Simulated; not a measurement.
# Alloy series in Sr

Consider Sr in the fcc (Cu type) structure (space group Fm-3m, No. 225).

```cif
data_Sr4
_chemical_formula_sum 'Sr4'
_space_group_name_H-M_alt 'Fm-3m'
_space_group_IT_number 225
_space_group_name_Hall '-F 4 2 3'
_cell_length_a 6.09990
_cell_length_b 6.09990
_cell_length_c 6.09990
_cell_angle_alpha 90.000
_cell_angle_beta 90.000
_cell_angle_gamma 90.000
loop_
_atom_site_label
_atom_site_type_symbol
_atom_site_symmetry_multiplicity
_atom_site_Wyckoff_symbol
_atom_site_fract_x
_atom_site_fract_y
_atom_site_fract_z
_atom_site_occupancy
Sr1 Sr 4 a 0.00000 0.00000 0.00000 1
```
(The calculation used a cell of 1 atom; values per cell refer to that cell.)

The other end (x = 1) is Mg in the fcc (Cu type) structure (space group Fm-3m, No. 225; a model cell, its experimental status unchecked): 22.73 Å³/atom, gap zero; this end may not be an ambient phase.

Mg replaces a fraction x of Sr; each row is one arrangement (x, atoms in the cell, starting space group or random), fully relaxed.

The values are results of an electronic-structure code, r2SCAN, PAW, cutoff 500 eV, no SOC, not measurements.

Notes on the quantities. deviation of the volume from the linear: Vegard-type) interpolation.

| change | deviation of the volume from the linear | shortest interatomic distance |
|---|---|---|
| base | – | 4.313 Å |
| x(Mg) = 0.25, 4 atoms, Pm-3m | -5.0 % | 4.016 Å |
| x(Mg) = 0.25, 4 atoms, R-3m | +1.3 % | 3.640 Å |
| x(Mg) = 0.25, 4 atoms, Pmmm | -2.7 % | 3.637 Å |
| x(Mg) = 0.5, 2 atoms, R-3m | +1.0 % | 3.669 Å |
| x(Mg) = 0.667, 3 atoms, I4/mmm | -6.9 % | 3.119 Å |
| x(Mg) = 0.75, 4 atoms, Pm-3m | -3.2 % | 3.497 Å |

Each cell is one ordered arrangement of few atoms, which overstates ordering effects compared with a random alloy. Stability against distortions was not tested. Under x(Mg) = 0.25, 4 atoms, Pmmm and x(Mg) = 0.667, 3 atoms, I4/mmm the cell changed shape so far that it is another structure. This is not the structure that Mg has at room temperature and ambient pressure.
